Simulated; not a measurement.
Functionals compared on a constructed model of the (111) surface of fcc Ir, a pseudomorphic layer of Cu in the host's stacking (bottom of the slab: a bare face, its two planes held), in the program (plane waves, PAW). The structure was relaxed with PBE; the other rows are single points on it. Cutoff 420 eV.

Set-up: 7 atoms, 13.5 Å thick at the start with caps and adatoms (thin: gaps and levels are the slab's own); mesh 16x16x1; 0.1 eV smearing; dipole correction on; 2 atoms held, the rest relaxed; symmetry of the start imposed; no spin, no spin-orbit, no U. In PBE it is, or lies within 0.01 eV a 1x1 cell of, the lowest of the 2 structures of its composition computed so far; subsurface sites and larger cells were not tried. These notes are the PBE run's.

```tsv
functional	work function of the top face (eV)	rough cost of the single point
PBE	4.76	–
RPBE	[?]	roughly 25 core-seconds
```

Problem. Some entries are withheld; supply them.

Solution. 
- RPBE, work function of the top face (eV): 4.59

The program is a quantum-chemistry and plane-wave code.
